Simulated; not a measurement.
Consider TaN in the rock salt structure (space group Fm-3m, No. 225; a = 4.417 Å). Axes: x, y, z lie along the cube axes.

The values are results of plane-wave PAW DFT at the PBE level (unnamed code 420 eV), no spin-orbit coupling, not measurements.

Strains are applied to the cell and any free atomic positions relax; under biaxial strain the out-of-plane vector relaxes too.

One change was made to it. Results:

```csv
quantity,base,after
energy relative to the base (free energy F),0 meV/atom,+9.7 meV/atom
"pressure (mean of the normal stresses, compression positive)",0.0 GPa,-4.6 GPa
```

Which of these changes matches the shifts?
A. biaxial strain +0.36 %, plane normal [001], relaxed out of plane
B. tensor shear ε_xy = −1.25 %
C. strain tensor (xx, yy, zz, yz, xz, xy) = (+0.64, +1.80, −0.83, +0.31, −0.43, +1.24) %

C, strain tensor (xx, yy, zz, yz, xz, xy) = (+0.64, +1.80, −0.83, +0.31, −0.43, +1.24) %. For comparison, the energy relative to the base in the other runs: biaxial strain +0.36 %, plane normal [001], relaxed out of plane gives +0.7 meV/atom; tensor shear ε_xy = −1.25 % gives +1.2 meV/atom.

Without a gap, meshes like the base's 18×18×18 leave anisotropic stresses uncertain by several tenths of a GPa, and small strain energies with them. Whether these cells are dynamically stable was not tested. All final runs are without spin polarisation. This is not the structure that TaN has at room temperature and ambient pressure.
